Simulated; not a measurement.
This concerns the formation energy of Cs4C23 (Pm-3n) from the elements. Reaction: 4 Cs (bcc) + 23 C (graphite) → Cs4C23 (Pm-3n). A negative value means that the right-hand side lies lower. The value is per atom of the solid.

Cs4C23 (Pm-3n), 54 atoms in the cell; this is a structure built by hand that this text hasn't matched to a measured one, k-point mesh 5×5×5 on the run's own vectors.
```yaml
crystal:
  lattice:
    - [7.69075, 0.00000, 0.00000]
    - [0.00000, 7.69075, 0.00000]
    - [0.00000, 0.00000, 7.69075]
  atoms:
    - { symbol: C, position: [0.25000, 0.00000, 0.50000] }
    - { symbol: C, position: [0.75000, 0.00000, 0.50000] }
    - { symbol: C, position: [0.50000, 0.25000, 0.00000] }
    - { symbol: C, position: [0.50000, 0.75000, 0.00000] }
    - { symbol: C, position: [0.00000, 0.50000, 0.25000] }
    - { symbol: C, position: [0.00000, 0.50000, 0.75000] }
    - { symbol: C, position: [0.19090, 0.19090, 0.19090] }
    - { symbol: C, position: [0.80910, 0.80910, 0.19090] }
    - { symbol: C, position: [0.80910, 0.19090, 0.80910] }
    - { symbol: C, position: [0.19090, 0.80910, 0.80910] }
    - { symbol: C, position: [0.69090, 0.69090, 0.30910] }
    - { symbol: C, position: [0.30910, 0.30910, 0.30910] }
    - { symbol: C, position: [0.69090, 0.30910, 0.69090] }
    - { symbol: C, position: [0.30910, 0.69090, 0.69090] }
    - { symbol: C, position: [0.80910, 0.80910, 0.80910] }
    - { symbol: C, position: [0.19090, 0.19090, 0.80910] }
    - { symbol: C, position: [0.19090, 0.80910, 0.19090] }
    - { symbol: C, position: [0.80910, 0.19090, 0.19090] }
    - { symbol: C, position: [0.30910, 0.30910, 0.69090] }
    - { symbol: C, position: [0.69090, 0.69090, 0.69090] }
    - { symbol: C, position: [0.30910, 0.69090, 0.30910] }
    - { symbol: C, position: [0.69090, 0.30910, 0.30910] }
    - { symbol: C, position: [0.00000, 0.30036, 0.16095] }
    - { symbol: C, position: [0.00000, 0.69964, 0.16095] }
    - { symbol: C, position: [0.00000, 0.30036, 0.83905] }
    - { symbol: C, position: [0.00000, 0.69964, 0.83905] }
    - { symbol: C, position: [0.16095, 0.00000, 0.30036] }
    - { symbol: C, position: [0.16095, 0.00000, 0.69964] }
    - { symbol: C, position: [0.83905, 0.00000, 0.30036] }
    - { symbol: C, position: [0.83905, 0.00000, 0.69964] }
    - { symbol: C, position: [0.30036, 0.16095, 0.00000] }
    - { symbol: C, position: [0.69964, 0.16095, 0.00000] }
    - { symbol: C, position: [0.30036, 0.83905, 0.00000] }
    - { symbol: C, position: [0.69964, 0.83905, 0.00000] }
    - { symbol: C, position: [0.80036, 0.50000, 0.33905] }
    - { symbol: C, position: [0.19964, 0.50000, 0.33905] }
    - { symbol: C, position: [0.80036, 0.50000, 0.66095] }
    - { symbol: C, position: [0.19964, 0.50000, 0.66095] }
    - { symbol: C, position: [0.50000, 0.66095, 0.19964] }
    - { symbol: C, position: [0.50000, 0.66095, 0.80036] }
    - { symbol: C, position: [0.50000, 0.33905, 0.19964] }
    - { symbol: C, position: [0.50000, 0.33905, 0.80036] }
    - { symbol: C, position: [0.66095, 0.80036, 0.50000] }
    - { symbol: C, position: [0.66095, 0.19964, 0.50000] }
    - { symbol: C, position: [0.33905, 0.80036, 0.50000] }
    - { symbol: C, position: [0.33905, 0.19964, 0.50000] }
    - { symbol: Cs, position: [0.00000, 0.00000, 0.00000] }
    - { symbol: Cs, position: [0.50000, 0.50000, 0.50000] }
    - { symbol: Cs, position: [0.25000, 0.50000, 0.00000] }
    - { symbol: Cs, position: [0.75000, 0.50000, 0.00000] }
    - { symbol: Cs, position: [0.00000, 0.25000, 0.50000] }
    - { symbol: Cs, position: [0.00000, 0.75000, 0.50000] }
    - { symbol: Cs, position: [0.50000, 0.00000, 0.25000] }
    - { symbol: Cs, position: [0.50000, 0.00000, 0.75000] }
```

Cs (bcc, Im-3m), 1 atom in the cell, k-point mesh 14×14×14 on the run's own vectors. Conventional cell: a = b = c = 6.040 Å, α = β = γ = 90.00°.

C (graphite, P6₃/mmc), 4 atoms in the cell, k-point mesh 18×18×6 on the run's own vectors. Conventional cell: a = b = 2.4650 Å, c = 6.7419 Å, α = β = 90.00°, γ = 120.00°.

Plane-wave PAW calculations with the program, its default PAW set, cutoff 420 eV, 500 eV for r2SCAN. The structures are at rest with PBE+D3(BJ); other levels are single points on them. Neutral cells; Fermi-Dirac smearing of at most 0.10 eV in the solids, energies taken to zero width. The lattices are those relaxed with PBE+D3(BJ), so at other levels the solids can be strained, which adds to the spread. Larger cells are relaxed from a start prepared with the learned potential CHGNet, on a coarser mesh till forces fall under 0.03 eV/Å, which some starts already meet. A dispersion term (D3(BJ), or D4 for r2SCAN) was computed beside these levels and is taken off wherever the name lacks it. No zero-point or thermal terms. No structure search was made; lower ones may exist. Spin-orbit coupling is left out.

Task: Give the value at the level PBE.

Result: 1.82 eV/atom, for 4 Cs (bcc) + 23 C (graphite) → Cs4C23 (Pm-3n).

Task: How does the value move with the functional?

Result: 
| Functional | value (eV/atom) | less PBE |
|---|---|---|
| PBE+D3(BJ) | 1.74 | -0.08 |
| r2SCAN+D4 | 1.87 | 0.05 |

The levels shown span 0.13 eV/atom, from PBE+D3(BJ) (1.74) to r2SCAN+D4 (1.87).
